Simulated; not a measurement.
This concerns the energy change from cell B to cell A (net 3 H added, other atoms rearranged, in a slab cell with four atoms a plane). Reaction: cell B + 3 H (atom) → cell A. Negative: the products are lower in energy.

Cell A: a slab of SiO2 (quartz, P3₂21) cut along (0001), 76 atoms, hexagonal cell of 10.04 Å (87.4 Å²), symmetry P1 within 0.02 Å, 10.2 Å thick under 15 Å of vacuum, in-plane vectors held at the crystal's; planes from bottom to top: H8O8 | Si4O4 | O4 | Si4 | O8 | Si4 | O4 × 2 | Si4 | H6O8 | H2 | H4, its two faces unlike (dipole correction applied); added, foreign or displaced atoms, above the top plane and within the planes: O bound to 2 Si at 1.62–1.64 Å; two times OH bound through O to 1 Si at 1.64 Å; H bound to 1 O at 0.99 Å; nine times H bound to 1 O at 0.98 Å; two H2 molecules lying loose above the surface, their nearest contact H···O 2.70 Å, and others; spin state with PBE: run without spin, k-point mesh 3×3×1.
```yaml
crystal:
  lattice:
    - [10.04380, 0.00000, 0.00000]
    - [-5.02190, 8.69818, 0.00000]
    - [0.00000, 0.00000, 25.66066]
  atoms:
    - { symbol: Si, position: [0.99245, 0.22883, 0.38859] }
    - { symbol: Si, position: [0.24003, 0.97999, 0.46344] }
    - { symbol: Si, position: [0.02721, 0.24794, 0.60716] }
    - { symbol: Si, position: [0.27178, 0.24542, 0.53340] }
    - { symbol: Si, position: [0.99393, 0.73331, 0.38775] }
    - { symbol: Si, position: [0.23847, 0.47798, 0.46334] }
    - { symbol: Si, position: [0.02542, 0.75322, 0.60886] }
    - { symbol: Si, position: [0.26287, 0.74001, 0.53425] }
    - { symbol: Si, position: [0.49502, 0.23384, 0.39392] }
    - { symbol: Si, position: [0.74118, 0.98870, 0.46213] }
    - { symbol: Si, position: [0.52629, 0.24070, 0.60321] }
    - { symbol: Si, position: [0.79496, 0.26684, 0.53205] }
    - { symbol: Si, position: [0.49475, 0.73026, 0.39264] }
    - { symbol: Si, position: [0.74823, 0.49209, 0.46187] }
    - { symbol: Si, position: [0.52127, 0.73869, 0.60365] }
    - { symbol: Si, position: [0.79388, 0.76926, 0.53244] }
    - { symbol: O, position: [0.09026, 0.16347, 0.35737] }
    - { symbol: O, position: [0.84163, 0.07428, 0.41051] }
    - { symbol: O, position: [0.94014, 0.32597, 0.35034] }
    - { symbol: O, position: [0.08352, 0.33717, 0.43845] }
    - { symbol: O, position: [0.08493, 0.84682, 0.43614] }
    - { symbol: O, position: [0.20314, 0.10128, 0.49286] }
    - { symbol: O, position: [0.36421, 0.06959, 0.41711] }
    - { symbol: O, position: [0.30325, 0.89927, 0.50398] }
    - { symbol: O, position: [0.95382, 0.29480, 0.55766] }
    - { symbol: O, position: [0.89612, 0.09546, 0.63725] }
    - { symbol: O, position: [0.15489, 0.21105, 0.58131] }
    - { symbol: O, position: [0.10793, 0.38396, 0.65004] }
    - { symbol: O, position: [0.43175, 0.26504, 0.55700] }
    - { symbol: O, position: [0.31198, 0.40480, 0.50332] }
    - { symbol: O, position: [0.10496, 0.68410, 0.35553] }
    - { symbol: O, position: [0.85099, 0.57484, 0.41037] }
    - { symbol: O, position: [0.92430, 0.81809, 0.35077] }
    - { symbol: O, position: [0.19869, 0.59613, 0.49380] }
    - { symbol: O, position: [0.35442, 0.56890, 0.41545] }
    - { symbol: O, position: [0.95191, 0.80242, 0.56006] }
    - { symbol: O, position: [0.89206, 0.61131, 0.64241] }
    - { symbol: O, position: [0.11731, 0.89066, 0.65036] }
    - { symbol: O, position: [0.14091, 0.70282, 0.58079] }
    - { symbol: O, position: [0.42284, 0.76486, 0.55944] }
    - { symbol: O, position: [0.41138, 0.30616, 0.35728] }
    - { symbol: O, position: [0.58365, 0.35488, 0.44092] }
    - { symbol: O, position: [0.61348, 0.19750, 0.36022] }
    - { symbol: O, position: [0.71450, 0.10958, 0.49701] }
    - { symbol: O, position: [0.57854, 0.84735, 0.44185] }
    - { symbol: O, position: [0.82611, 0.91798, 0.49763] }
    - { symbol: O, position: [0.67903, 0.24672, 0.57999] }
    - { symbol: O, position: [0.43088, 0.07961, 0.63603] }
    - { symbol: O, position: [0.57063, 0.38850, 0.64291] }
    - { symbol: O, position: [0.82781, 0.41554, 0.49704] }
    - { symbol: O, position: [0.60186, 0.67377, 0.36298] }
    - { symbol: O, position: [0.43244, 0.81467, 0.35282] }
    - { symbol: O, position: [0.72404, 0.61408, 0.49648] }
    - { symbol: O, position: [0.66864, 0.73927, 0.57810] }
    - { symbol: O, position: [0.57273, 0.88852, 0.64328] }
    - { symbol: O, position: [0.42553, 0.57888, 0.63715] }
    - { symbol: H, position: [0.20345, 0.22294, 0.35503] }
    - { symbol: H, position: [0.82942, 0.29093, 0.35060] }
    - { symbol: H, position: [0.71916, 0.86981, 0.74361] }
    - { symbol: H, position: [0.77636, 0.44842, 0.73074] }
    - { symbol: H, position: [0.05799, 0.57290, 0.34976] }
    - { symbol: H, position: [0.98239, 0.93118, 0.35010] }
    - { symbol: H, position: [0.70940, 0.39252, 0.74730] }
    - { symbol: H, position: [0.78611, 0.92074, 0.72618] }
    - { symbol: H, position: [0.46714, 0.41861, 0.35487] }
    - { symbol: H, position: [0.56955, 0.08818, 0.35223] }
    - { symbol: H, position: [0.47840, 0.01459, 0.63827] }
    - { symbol: H, position: [0.60481, 0.38082, 0.67775] }
    - { symbol: H, position: [0.71236, 0.73914, 0.35590] }
    - { symbol: H, position: [0.32080, 0.77431, 0.35151] }
    - { symbol: H, position: [0.61055, 0.88003, 0.67740] }
    - { symbol: H, position: [0.47220, 0.51308, 0.63887] }
    - { symbol: H, position: [0.21738, 0.45940, 0.64591] }
    - { symbol: H, position: [0.78883, 0.55012, 0.62848] }
    - { symbol: H, position: [0.78862, 0.04985, 0.62748] }
    - { symbol: H, position: [0.22722, 0.96254, 0.64507] }
```

Cell B: a slab of SiO2 (quartz, P3₂21) cut along (0001), 73 atoms, hexagonal cell of 10.04 Å (87.4 Å²), symmetry P1 within 0.02 Å, 11.0 Å thick under 15 Å of vacuum, in-plane vectors held at the crystal's; planes from bottom to top: H8O8 | Si4 | O4 × 2 | Si4 | O8 | Si4 | O4 × 2 | Si4 | H7O8 | H × 2, its two faces unlike (dipole correction applied); added, foreign or displaced atoms, above the top plane and within the planes: OH bound through O to 1 Si at 1.62 Å; O bound to 2 Si at 1.62–1.63 Å; OH bound through O to 1 Si at 1.64 Å; OH bound through O to 1 Si at 1.65 Å; two times H bound to 1 O at 0.99 Å; ten times H bound to 1 O at 0.98 Å; one free H atom above the surface, which carries the spin, so that the reaction mostly joins four H atoms into two H2 molecules; and others; spin state with PBE: net moment 1.0 μB a cell, k-point mesh 3×3×1.
```yaml
crystal:
  lattice:
    - [10.04380, 0.00000, 0.00000]
    - [-5.02190, 8.69818, 0.00000]
    - [0.00000, 0.00000, 25.66066]
  atoms:
    - { symbol: Si, position: [0.97901, 0.22742, 0.39359] }
    - { symbol: Si, position: [0.22729, 0.97704, 0.46526] }
    - { symbol: Si, position: [0.02230, 0.23993, 0.61009] }
    - { symbol: Si, position: [0.27156, 0.25001, 0.53462] }
    - { symbol: Si, position: [0.97724, 0.72735, 0.39182] }
    - { symbol: Si, position: [0.22219, 0.47672, 0.46779] }
    - { symbol: Si, position: [0.00962, 0.75627, 0.61058] }
    - { symbol: Si, position: [0.25156, 0.74061, 0.53901] }
    - { symbol: Si, position: [0.48252, 0.22732, 0.39595] }
    - { symbol: Si, position: [0.72324, 0.98264, 0.46470] }
    - { symbol: Si, position: [0.51543, 0.23826, 0.60688] }
    - { symbol: Si, position: [0.78024, 0.25695, 0.53721] }
    - { symbol: Si, position: [0.47443, 0.72625, 0.39478] }
    - { symbol: Si, position: [0.73428, 0.48132, 0.46648] }
    - { symbol: Si, position: [0.51547, 0.74957, 0.60772] }
    - { symbol: Si, position: [0.77188, 0.75743, 0.53416] }
    - { symbol: O, position: [0.07878, 0.16390, 0.36281] }
    - { symbol: O, position: [0.82665, 0.07160, 0.41395] }
    - { symbol: O, position: [0.92868, 0.32629, 0.35532] }
    - { symbol: O, position: [0.06591, 0.33289, 0.44462] }
    - { symbol: O, position: [0.06889, 0.84721, 0.43865] }
    - { symbol: O, position: [0.19850, 0.10329, 0.49520] }
    - { symbol: O, position: [0.34996, 0.06213, 0.41813] }
    - { symbol: O, position: [0.28753, 0.89353, 0.50556] }
    - { symbol: O, position: [0.93659, 0.27833, 0.56312] }
    - { symbol: O, position: [0.89916, 0.07330, 0.63713] }
    - { symbol: O, position: [0.15818, 0.21876, 0.58348] }
    - { symbol: O, position: [0.09011, 0.37151, 0.65472] }
    - { symbol: O, position: [0.43085, 0.26963, 0.55873] }
    - { symbol: O, position: [0.30737, 0.40703, 0.50407] }
    - { symbol: O, position: [0.08983, 0.68204, 0.35879] }
    - { symbol: O, position: [0.84053, 0.56750, 0.41594] }
    - { symbol: O, position: [0.89937, 0.80513, 0.35506] }
    - { symbol: O, position: [0.18106, 0.58876, 0.50168] }
    - { symbol: O, position: [0.32838, 0.57084, 0.41833] }
    - { symbol: O, position: [0.93311, 0.79055, 0.55946] }
    - { symbol: O, position: [0.88362, 0.61942, 0.64727] }
    - { symbol: O, position: [0.09081, 0.90968, 0.64749] }
    - { symbol: O, position: [0.13615, 0.71415, 0.58727] }
    - { symbol: O, position: [0.41315, 0.76911, 0.56279] }
    - { symbol: O, position: [0.40122, 0.30629, 0.36156] }
    - { symbol: O, position: [0.57361, 0.34149, 0.44425] }
    - { symbol: O, position: [0.59869, 0.19176, 0.36059] }
    - { symbol: O, position: [0.69879, 0.10239, 0.50102] }
    - { symbol: O, position: [0.55970, 0.84616, 0.44308] }
    - { symbol: O, position: [0.80400, 0.90487, 0.49868] }
    - { symbol: O, position: [0.66780, 0.23998, 0.58567] }
    - { symbol: O, position: [0.41218, 0.07511, 0.63811] }
    - { symbol: O, position: [0.56087, 0.38439, 0.64754] }
    - { symbol: O, position: [0.81483, 0.40832, 0.50312] }
    - { symbol: O, position: [0.57815, 0.66128, 0.36752] }
    - { symbol: O, position: [0.41805, 0.81076, 0.35273] }
    - { symbol: O, position: [0.70099, 0.60013, 0.49940] }
    - { symbol: O, position: [0.65288, 0.73160, 0.58128] }
    - { symbol: O, position: [0.58119, 0.90291, 0.64481] }
    - { symbol: O, position: [0.40726, 0.59063, 0.64107] }
    - { symbol: H, position: [0.19177, 0.22404, 0.36009] }
    - { symbol: H, position: [0.81755, 0.28867, 0.35387] }
    - { symbol: H, position: [0.95015, 0.01644, 0.64835] }
    - { symbol: H, position: [0.06243, 0.23051, 0.77969] }
    - { symbol: H, position: [0.04518, 0.57078, 0.35360] }
    - { symbol: H, position: [0.95633, 0.91788, 0.35365] }
    - { symbol: H, position: [0.77951, 0.54819, 0.63570] }
    - { symbol: H, position: [0.20364, 0.97218, 0.64626] }
    - { symbol: H, position: [0.45831, 0.41918, 0.36005] }
    - { symbol: H, position: [0.55507, 0.08267, 0.35231] }
    - { symbol: H, position: [0.46340, 0.01336, 0.64193] }
    - { symbol: H, position: [0.57963, 0.36625, 0.68325] }
    - { symbol: H, position: [0.68896, 0.72469, 0.36028] }
    - { symbol: H, position: [0.30713, 0.77431, 0.35198] }
    - { symbol: H, position: [0.69458, 0.96892, 0.64582] }
    - { symbol: H, position: [0.45396, 0.52661, 0.64656] }
    - { symbol: H, position: [0.19445, 0.45914, 0.65027] }
```

Reference: an isolated H atom (doublet) in a box of 11 × 11 × 12 Å.

All numbers come from an electronic-structure code, plane waves with PAW, the program's default PAW set, cutoff 420 eV. The structures are at rest with PBE, within the held lattices; other levels are single points on them. HSE06 runs on coarser k-point meshes, mended by the PBE difference between the two meshes. Neutral cells; Fermi-Dirac smearing of at most 0.05 eV in the solids, energies taken to zero width. The lattices are those relaxed with PBE, so at other levels the solids can be strained, which adds to the spread. Larger cells are relaxed from a start prepared with the learned potential CHGNet, on a coarser mesh till forces fall under 0.03 eV/Å, which some starts already meet. A dispersion term (D3(BJ), or D4 for r2SCAN) was computed beside these levels and is taken off wherever the name lacks it. The PAW files were made for PBE and serve at the other functionals too. Space groups of crystals are read within 0.01 Å. Static lattices, no vibrational contributions. Cells are local rest points, mostly with their start's symmetry. Spin states are those reached from the starting moments, not proven ground states. No correction for cell size.

Question: What value does HSE06 give?

Answer: -8.82 eV, for cell B + 3 H (atom) → cell A.

Question: List the value at the remaining levels and say how far they part.

Answer: 
```tsv
Level	value (eV)	less HSE06
PBE	-8.85	-0.03
```

The levels shown span only 0.03 eV, too little to tell them apart.
